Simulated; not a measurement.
Take Cu in the fcc (Cu type) structure (space group Fm-3m, No. 225; a = 3.5638 Å) as the base. Axes: x, y, z lie along the cube axes.

Level of theory: Kohn–Sham DFT with the PBEsol functional, run with PAW and 420 eV plane waves, no spin-orbit coupling.

Strains are applied to the cell and any free atomic positions relax; under biaxial strain the out-of-plane vector relaxes too.

One change was made to it. Results:

```tsv
quantity	base	after
energy relative to the base (free energy F)	0 meV/atom	+29 meV/atom
pressure (mean of the normal stresses, compression positive)	0.0 GPa	9.0 GPa
```

### Question
Name the change that was made.
(A) biaxial strain −3.29 %, plane normal [111], relaxed out of plane
(B) uniaxial strain ε_zz = −0.54 %
(C) isotropic strain −0.74 %

### Answer
A, biaxial strain −3.29 %, plane normal [111], relaxed out of plane. The volume per atom falls from 11.32 to 10.82 Å³. For comparison, the energy relative to the base in the other runs: uniaxial strain ε_zz = −0.54 % gives +0.2 meV/atom; isotropic strain −0.74 % gives +3.0 meV/atom.

Without a gap, meshes like the base's 22×22×22 leave anisotropic stresses uncertain by several tenths of a GPa, and small strain energies with them. Stability against distortions was not tested. The final runs are not spin-polarised.
